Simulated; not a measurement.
# How far PBE and PBEsol part for IrO2, Ir → Os

Start from IrO2 in the rutile structure (space group P4_2/mnm, No. 136; a = 4.529 Å, c = 3.180 Å).

(Cell as relaxed with PBE.)

Levels (PAW): PBE (420 eV, spin-orbit coupling left out); PBEsol (420 eV, without spin-orbit coupling).

Each level relaxes its own structure.

| base | PBE | PBEsol |
|---|---|---|
| volume per atom | 10.87 Å³ | 10.51 Å³ |
| lattice parameter a | 4.529 Å | 4.472 Å |
| band gap | zero | zero |

Perturbation: every Ir is replaced by Os, then cell and atoms are relaxed.

```tsv
quantity	PBE	PBEsol
c/a ratio	0.711	0.714
volume per atom	10.86 Å³	10.52 Å³
band gap	zero	zero
```

PBE's c/a ratio lies 0.003 below PBEsol's; PBE's volume per atom lies 0.34 Å³ above PBEsol's (3.3 %); the two agree on the band gap. Neither level is exact; PBEsol is the comparison here, not a measurement.

No phonon test of stability was made. No Hubbard U is applied, and correlation can decide whether such a compound is a metal. All final runs are without spin polarisation.
